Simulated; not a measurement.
Take SiSe2 (space group Ibam, No. 72; a = 6.6149 Å, b = 11.2691 Å, c = 5.9326 Å; made of chains) as the base.

Computed with PBE (plane waves to 420 eV, PAW, no spin-orbit coupling).

Carriers are added at fixed cell with a uniform background, and the atoms are then relaxed, so the gap shifts include their movement; the Fermi–Dirac width is that of 300 K.

One change was made to it. Results:

```json
[
 {"quantity": "gap between the host's bands", "base": "2.22 eV", "after": "2.11 eV"},
 {"quantity": "Fermi level relative to the doped band's edge (positive inside the band; to 0.05 eV)", "base": "–", "after": "+0.20 eV"}
]
```

Which of these changes matches the shifts?
(A) holes 5.0×10^21 cm⁻³
(B) holes 7.0×10^21 cm⁻³
(C) electrons 2.0×10^21 cm⁻³

C, electrons 2.0×10^21 cm⁻³. For comparison, the gap between the host's bands in the other runs: holes 7.0×10^21 cm⁻³ gives 2.55 eV; holes 5.0×10^21 cm⁻³ gives 2.49 eV.

Carriers are added with a uniform compensating background; total energy and stress of such cells depend on the potential's zero and are not compared; many-body gap narrowing is missing at this level. No phonon test of stability was made. No dispersion term is included, though the crystal is made of layers, chains or molecules, so its spacings can come out too wide.

The program is a quantum-chemistry and plane-wave code.
